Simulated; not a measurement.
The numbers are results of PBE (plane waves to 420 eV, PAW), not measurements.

Electrostatic potential energy of an electron, averaged over planes parallel to the surface, in eV from the Fermi level, for a constructed model of the (111) surface of fcc Ag, a layer of V in place of the third plane (bottom of the slab: a bare face, its two planes held):

(z (Å), V (eV)): (3.86, 4.42); (4.16, 4.42); (4.45, 4.42); (4.75, 4.41); (5.05, 4.41); (5.34, 4.39); (5.64, 4.36); (5.94, 4.30); (6.23, 4.16); (6.53, 3.86); (6.83, 3.21); (7.12, 1.74); (7.42, -2.09); (7.72, -7.38); (8.02, -11.18); (8.31, -11.76); (8.61, -8.93); (8.91, -3.95); (9.20, 0.25); (9.50, 0.88); (9.80, -2.09); (10.09, -7.22); (10.39, -11.16); (10.69, -11.97); (10.98, -9.33); (11.28, -4.39); (11.58, 0.04); (11.88, 0.99); (12.17, -1.59); (12.47, -6.69); (12.77, -10.89); (13.06, -12.07); (13.36, -9.81); (13.66, -5.12); (13.95, -0.78); (14.25, -0.19); (14.55, -3.91); (14.84, -8.85); (15.14, -10.88); (15.44, -10.90); (15.73, -8.94); (16.03, -4.06); (16.33, -0.29); (16.62, -0.88); (16.92, -5.22); (17.22, -9.89); (17.52, -12.11); (17.81, -10.90); (18.11, -6.71); (18.41, -1.64); (18.70, 0.89); (19.00, -0.16); (19.30, -4.65); (19.59, -9.46); (19.89, -11.87); (20.19, -10.83); (20.48, -6.72); (20.78, -1.46); (21.08, 1.95); (21.38, 3.22); (21.67, 3.79); (21.97, 4.05); (22.27, 4.17); (22.56, 4.22); (22.86, 4.25); (23.16, 4.26); (23.45, 4.26); (23.75, 4.27); (24.05, 4.27); (24.34, 4.27)

Set-up: 6 atoms, 12.1 Å thick at the start with caps and adatoms (thin: gaps and levels are the slab's own); mesh 15x15x1; 0.1 eV smearing; dipole correction on; 2 atoms held, the rest relaxed; symmetry of the start imposed; spin-polarised, ending with about 0.7 μB a cell; orders that need a larger cell were not tried, no spin-orbit, no U. In PBE it is, or lies within 0.01 eV a 1x1 cell of, the lowest of the 2 structures of its composition computed so far; subsurface sites and larger cells were not tried.

The vacuum level lies 4.27 eV above the Fermi level over the top face and 4.42 eV above it under the bottom face.
